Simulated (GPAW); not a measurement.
**Several settings converged on a (001) slab of As (cut from a parent of space group no. 166; 6 atoms in the cell)**

```xyz
6
Lattice="3.7788 0.0000 0.0000 -1.8894 3.2725 0.0000 0.0000 0.0000 22.3479" Properties=species:S:1:pos:R:3 pbc="T T T"
As     0.0000     0.0000     8.2794
As     1.8894     1.0908     7.0000
As     1.8894     1.0908    11.8136
As     0.0000     2.1817    10.5342
As     0.0000     2.1817    15.3479
As     0.0000     0.0000    14.0685
```

Base method: PBE, GPAW PAW datasets PBE (gpaw-data 1.0.1) (plane waves; GPAW).

Base settings: mode = pw; ecut = 600 eV; xc = PBE; kpts = 5 5 1; mesh shift (steps) = 0 0 0; occupations.name = fermi-dirac; occupations.width = 0.1 eV; nbands = -14; convergence.forces = 0.001 eV/Å; symmetry.symmorphic = false.

The count of work is k-points × plane waves × bands × iterations; it is no time. 

**The vacuum**

The mesh stays at the base's, so the ladder's end is converged at best in this setting alone.

Only quantities that move along the ladder and can be compared are tabulated.

| vacuum between outermost atoms (Å) | free energy less the last step's (meV/atom) | largest difference of a force vector from the last step's (eV/Å) | count of work / last |
|---|---|---|---|
| 3.0 | -37.60 | 0.144 | 0.28 |
| 5.0 | -3.43 | 0.005 | 0.33 |
| 7.0 | -0.19 | 0.003 | 0.47 |
| 10.0 | 0.03 | 0.003 | 0.48 |
| 14.0 | 0.02 | 0.001 | 0.58 |
| 20.0 | 0.01 | 0.002 | 0.74 |
| 30.0 | 0.00 | 0.000 | 1.0 |

Smallest vacuum between outermost atoms (Å) that holds the forces within 0.02 eV/Å of the last step, with all finer ones: 5.0, at 0.33 of the last step's count of work; the step before is off by 0.14 eV/Å.

Smallest vacuum between outermost atoms (Å) that holds the free energy within 5 meV/atom of the last step, with all finer ones: 5.0, at 0.33 of the last step's count of work; the step before is off by 38 meV/atom.

**The k-point mesh**

Only quantities that move along the ladder and can be compared are tabulated.

```tsv
kpts	free energy less the last step's (meV/atom)	largest difference of a force vector from the last step's (eV/Å)	count of work / last
2 2 1	426.04	0.998	0.042
4 4 1	-20.07	0.301	0.069
5 5 1	-12.74	0.200	0.086
7 7 1	-4.68	0.075	0.14
10 10 1	-0.53	0.002	0.23
14 14 1	-0.08	0.007	0.46
22 22 1	0.00	0.000	1.0
```

Coarsest kpts that holds the free energy within 1 meV/atom of the last step, with all finer ones: 10 10 1, at 0.23 of the last step's count of work; the step before is off by 4.7 meV/atom.

Coarsest kpts that holds the forces within 0.02 eV/Å of the last step, with all finer ones: 10 10 1, at 0.23 of the last step's count of work; the step before is off by 0.075 eV/Å.

**The plane-wave cutoff**

The mesh stays at the base's, so the ladder's end is converged at best in this setting alone.

Only quantities that move along the ladder and can be compared are tabulated.

| ecut | free energy less the last step's (meV/atom) | count of work / last |
|---|---|---|
| 300 eV | 2.03 | 0.13 |
| 360 eV | 1.84 | 0.17 |
| 420 eV | 1.14 | 0.22 |
| 510 eV | 0.82 | 0.29 |
| 600 eV | 0.52 | 0.38 |
| 720 eV | 0.30 | 0.46 |
| 1200 eV | 0.00 | 1.0 |

State of the free energy at the end of the ladder: still drifting one way, by 0.52 meV/atom over the last two steps, so the last step is no safe reference.

On the base run: the starting cell has typed, rounded lattice constants, without a prior relaxation at this level. The slab is cut from that crystal, and its faces are unrelaxed. Its lattice was rescaled by up to half a per cent. Spin polarisation is off, though cut faces can carry moments; the slab shows no gap. Without a gap this mesh is coarse (it stands for a supercell whose shortest in-plane vector is 19 Å).
